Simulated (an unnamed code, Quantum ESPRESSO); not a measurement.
## One structure in several programs: Be (P6_3/mmc, 4 atoms in the cell)

Zone-centre phonon calculation.

```
Be
1.0
    2.26275     0.00000     0.00000
   -1.13138     1.95960     0.00000
    0.00000     0.00000     7.28041
Be
4
Direct
  0.00000   0.00000   0.00000
  0.00000   0.00000   0.50000
  0.33333   0.66667   0.25000
  0.66667   0.33333   0.75000
```

Shared settings, as the unnamed code writes them: kpoints.mp_grid.grid = 22 22 6; scf.occupations.method = gaussian; scf.occupations.width = 0.2 eV. Potentials and cutoffs stand in the table.

```json
[
 {"code": "unnamed code", "model": "PBE, default PAW files", "highest zone-centre frequency (cm⁻¹)": "636", "cutoff": "420 eV"},
 {"code": "Quantum ESPRESSO", "model": "PBE, GBRV 1.5 ultrasoft (PBE) pseudopotentials", "highest zone-centre frequency (cm⁻¹)": "642", "cutoff": "40 Ry"}
]
```

The spread over the programs that give each value: highest zone-centre frequency within 6.0 cm⁻¹. The Quantum ESPRESSO value has the acoustic sum rule imposed; without it the same run gives 621 cm⁻¹, and one acoustic mode comes out imaginary (161i cm⁻¹) instead of zero. This correction is larger than the spread between the programs.

The starting cell was generated: these elements placed on a structure prototype, without a prior relaxation; it need not be a known phase or ordering of this composition. Its lattice was rescaled by a random factor within 2.5 % of one.

Keys are those of the unnamed code.
